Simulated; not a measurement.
Given:

```yaml
crystal:
  lattice:
    - [3.67946, 0.00000, 0.00000]
    - [0.00000, 3.67946, 0.00000]
    - [1.83973, -1.83973, 2.62284]
  atoms:
    - { symbol: Mg, position: [0.00000, 0.00000, 0.00000] }
    - { symbol: S, position: [0.50000, 0.50000, 0.00000] }
```

No spin polarisation.

All numbers come from an electronic-structure code, PBE, PAW, cutoff 420 eV, no spin-orbit coupling. Γ-centred 11×11×11 mesh, Fermi–Dirac width 0.05 eV.

Predict the valence-band top at Γ (three highest levels, from the VBM).

0.00, -0.03, -0.03 eV.

What band gap does the calculation give?

2.74 eV.

Predict the electron mass.

0.52 mₑ along k, 0.29 mₑ across (at X).

What is the computed pressure (mean of the normal stresses, compression positive)?

0.54 GPa.

The cells carry an imposed strain or load. Effective masses come from finite differences of ±0.01 Å⁻¹. Along k means along the line from Γ to the band edge. No phonon test of stability was made. The cell was made from MgS in the rock salt structure (space group Fm-3m, No. 225) by this change: biaxial strain −0.50 %, plane normal [001], relaxed out of plane.
